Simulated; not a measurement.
Base system: ZrO2 in the fluorite structure (space group Fm-3m, No. 225; a = 5.0641 Å). Axes: x, y, z lie along the cube axes.

The values are results of PBEsol/PAW, scalar-relativistic without spin-orbit coupling, not measurements.

Modification: compressive biaxial strain of 1.90 % in the plane normal to [110], as in epitaxy on a mismatched substrate; the out-of-plane cell vector and the atoms relax.

Task: What does the calculation give for the ratio −ε⊥/ε∥ after the change?

Result: The ratio −ε⊥/ε∥ is 0.96.

No phonon test of stability was made. This is not the structure that ZrO2 has at room temperature and ambient pressure.
